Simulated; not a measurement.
The reference is PtS2 in the CdI2 type structure (space group P-3m1, No. 164; a = 3.560 Å, c = 4.382 Å; layered; relaxed with 0.1 eV smearing). At this level the layers are drawn much closer together than in real PtS2, whose c axis is clearly longer, and the bands overlap, though the real crystal is a semiconductor. The response to strain below is that of this compressed stacking.

Computed with PBEsol-D3(BJ) (PAW, scalar-relativistic without spin-orbit coupling).

Before the change:

The pressure is 0.0 GPa.

It is then changed as follows: the cell is scaled by 1.0300 in all directions, atoms relaxed at fixed cell.

**Question.** How does this affect the pressure, largest internal atomic displacement and energy relative to the base?

**Answer.** The pressure (mean of the normal stresses, compression positive) goes from zero to -7.6 GPa; the largest internal atomic displacement is 0.078 Å; the energy goes up by 39 meV/atom.

The cells carry an imposed strain or load. No phonon test of stability was made. The final runs are not spin-polarised.
